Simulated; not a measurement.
Cubic perovskite BaLiF3, treated with LDA (PAW).

Run with plane-wave cutoff 520 eV, 8×8×8 k mesh, Fermi–Dirac smearing 0.01 eV, scalar-relativistic PAW data made under PBE.

The direct gap at Γ against volume; x = 100 ln(V/11.744 Å³). One gap is withheld.

| V (Å³/atom) | x | gap (eV) |
|---|---|---|
| 11.039 | -6.19 | ? |
| 11.274 | -4.08 | 6.718 |
| 11.509 | -2.02 | 6.697 |
| 11.744 | 0.00 | 6.674 |
| 11.979 | 1.98 | 6.649 |
| 12.213 | 3.92 | 6.623 |
| 12.448 | 5.82 | 6.596 |

Task: Fit a straight line to the rows shown, give the volume deformation potential and predict the withheld gap.

Result: Means of the 6 rows: x̄ = 0.937, ȳ = 6.6595 eV. Σ(x − x̄)(y − ȳ) = -0.8479 and Σ(x − x̄)² = 68.622, so the slope is -0.0124 eV per unit of x, and dE_g/d ln V = -1.2 eV. At x = -6.19: 6.6595 + (-0.0124) × (-6.19 − (0.937)) = 6.748 eV. The run gives 6.738 eV, 0.010 eV below the line, as the curve bends the same way over all rows.

Spin–orbit coupling is not included.

Note: each row is a single point on the ideal cubic cell, with no relaxation; distorted cells were not tried.
